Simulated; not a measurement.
Functionals compared on the (11-20) surface of WC-type WN in its 1x1 cell (cut with top plane N + W, bottom plane N + W), outermost plane spacing 1.43 Å in the ideal cut, in the program (plane waves, PAW). The structure was relaxed with PBE; the other rows are single points on it, each with its references at the same level. Cutoff 420 eV.

Slab: 16 atoms, N8W8, 10.0 Å thick at the start (thin: gaps and levels are the slab's own); k 13x8x1, smearing 0.1 eV, dipole-corrected; all atoms relaxed; held to the start's symmetry, so lower structures may exist; no spin, no spin-orbit, no U. These notes are the PBE run's.

```json
[
 {"functional": "PBE", "surface energy (J/m²)": "1.67", "work function of the top face (eV)": "4.46", "rough cost of the single point": "–"},
 {"functional": "LDA", "surface energy (J/m²)": "2.26", "work function of the top face (eV)": "4.78", "rough cost of the single point": "very roughly 2.5 core-minutes"},
 {"functional": "PBEsol", "surface energy (J/m²)": "2.06", "work function of the top face (eV)": "4.55", "rough cost of the single point": "very roughly 2.6 core-minutes"},
 {"functional": "RPBE", "surface energy (J/m²)": "1.42", "work function of the top face (eV)": "4.32", "rough cost of the single point": "very roughly 3 core-minutes"}
]
```

The program is a code for electronic structure.
